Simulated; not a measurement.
How far PBE-D3(BJ) and r2SCAN+rVV10 part for WS2, two layers a cell, second shifted by a/√3 one way, start P-6m2

Take WS2 (space group R3m, No. 160; a = 3.158 Å, c = 18.126 Å (hexagonal axes); layered, stacked along the Cartesian z axis) as the base.

(Cell as relaxed with PBE-D3(BJ).)

Levels (PAW, earlier PAW set): PBE-D3(BJ) (420 eV, without spin-orbit coupling); r2SCAN+rVV10 (500 eV, no SOC).

Each level relaxes its own structure.

```json
[
 {"base": "volume per atom", "PBE-D3(BJ)": "17.39 Å³", "r2SCAN+rVV10": "18.13 Å³"},
 {"base": "lattice parameter a", "PBE-D3(BJ)": "315.8 pm", "r2SCAN+rVV10": "317.2 pm"},
 {"base": "band gap", "PBE-D3(BJ)": "0.91 eV", "r2SCAN+rVV10": "1.16 eV"}
]
```

The change: the layers are restacked (two layers a cell, second shifted by a/√3 one way, start P-6m2; a/√3 is a third of the long diagonal of a hexagonal layer's cell, and shifts in brackets are in units of the in-plane vectors) and relaxed.

| quantity | PBE-D3(BJ) | r2SCAN+rVV10 |
|---|---|---|
| band gap | 0.90 eV | 1.16 eV |
| volume per atom | 17.40 Å³ | 18.13 Å³ |
| shift of the gap caused by the change | -0.01 eV | -0.01 eV |

PBE-D3(BJ)'s band gap lies 0.26 eV below r2SCAN+rVV10's; PBE-D3(BJ)'s volume per atom lies 0.73 Å³ below r2SCAN+rVV10's (4.0 %); the two agree on the shift of the gap caused by the change. Neither level is exact; r2SCAN+rVV10 is the comparison here, not a measurement.

With W present, leaving out spin-orbit coupling can change the band edges. Whether these cells are dynamically stable was not tested.
